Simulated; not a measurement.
A thermal frame of AlN (zinc blende; a metastable form), cell Al32N32, with the crystal as the starting point [in the run: it stayed crystalline; mean temperature 298 K (target 300 K); density 3.25 g/cm³], from MD with r2SCAN at 300 K. Level of theory: r2SCAN (plane waves, PAW).

* **plane-wave cutoff**: 500 eV
* **k-points**: Γ only
* **Fermi-Dirac width**: 0.026 eV
* **spin**: not polarised; no spin-orbit coupling

A check of the k-sampling: on the last frame of the same run a denser mesh moved the r2SCAN forces by 0.009 eV/Å rms, the static pressure by 0.12 GPa and the free energy by -13 meV/atom.

```
CELL_PARAMETERS angstrom
      8.75543     0.00000     0.00000
      0.00000     8.75543     0.00000
      0.00000     0.00000     8.75543
ATOMIC_POSITIONS crystal
  N  0.11719 0.11305 0.36603
  N  0.11404 0.36742 0.12104
  N  0.37383 0.11949 0.12153
  N  0.35632 0.36735 0.36263
  Al 0.98896 0.98624 0.99260
  Al 0.99408 0.23658 0.24441
  Al 0.24461 0.99321 0.24650
  Al 0.24087 0.23621 0.99799
  N  0.11329 0.10736 0.88115
  N  0.11474 0.36515 0.62034
  N  0.36247 0.11119 0.62797
  N  0.36784 0.36943 0.87600
  Al 0.98214 0.98241 0.49471
  Al 0.98379 0.23947 0.73354
  Al 0.24028 0.98360 0.74363
  Al 0.24117 0.23819 0.49688
  N  0.10977 0.61047 0.36019
  N  0.11977 0.86991 0.11988
  N  0.36466 0.62637 0.11519
  N  0.37236 0.86903 0.36880
  Al 0.99652 0.49287 0.00225
  Al 0.99216 0.73181 0.24096
  Al 0.24799 0.49309 0.23829
  Al 0.22840 0.74067 0.99998
  N  0.11001 0.61532 0.86875
  N  0.10269 0.85709 0.61825
  N  0.35775 0.61364 0.61946
  N  0.35272 0.86458 0.86794
  Al 0.98512 0.48369 0.49266
  Al 0.98466 0.73498 0.74161
  Al 0.23599 0.48279 0.74961
  Al 0.23657 0.73736 0.49076
  N  0.61768 0.11227 0.36618
  N  0.62196 0.36848 0.12489
  N  0.86972 0.10910 0.11843
  N  0.86909 0.36094 0.36381
  Al 0.48401 0.99006 0.99392
  Al 0.49407 0.24319 0.23827
  Al 0.73813 0.98482 0.24028
  Al 0.75200 0.23714 0.00285
  N  0.61861 0.11129 0.86835
  N  0.61370 0.37242 0.61980
  N  0.86710 0.11348 0.60880
  N  0.86430 0.36124 0.86515
  Al 0.49200 0.99082 0.49589
  Al 0.50005 0.23381 0.74491
  Al 0.74029 0.99083 0.74708
  Al 0.74428 0.23910 0.49097
  N  0.61679 0.61488 0.36590
  N  0.61435 0.86571 0.11428
  N  0.86405 0.61127 0.11508
  N  0.86345 0.86038 0.36771
  Al 0.49109 0.49265 0.99308
  Al 0.49210 0.74534 0.24363
  Al 0.74202 0.49434 0.24632
  Al 0.74192 0.74052 0.99019
  N  0.61118 0.61586 0.87556
  N  0.61454 0.86062 0.62042
  N  0.86954 0.61260 0.61410
  N  0.86276 0.86505 0.87333
  Al 0.48075 0.49038 0.48317
  Al 0.48918 0.73322 0.74445
  Al 0.74303 0.49349 0.74362
  Al 0.74032 0.73183 0.50345
```

Question: Give the forces on atoms 1, 7, 15, 39, 44, 53 (eV/Å), the static pressure (no kinetic part), the Kohn-Sham gap at the supercell's Γ point.

Answer: 
```
atom              Fx Fy Fz
----  --------------------
N1     -0.056 -0.091 1.154
Al7   -0.033 -0.250 -0.340
Al15    -1.683 0.349 0.301
Al39     0.549 0.110 0.424
N44      0.320 0.526 0.449
Al53    0.070 -0.147 1.010
```
- static pressure (no kinetic part): -0.30 GPa
- Kohn-Sham gap at the supercell's Γ point: 3.66 eV
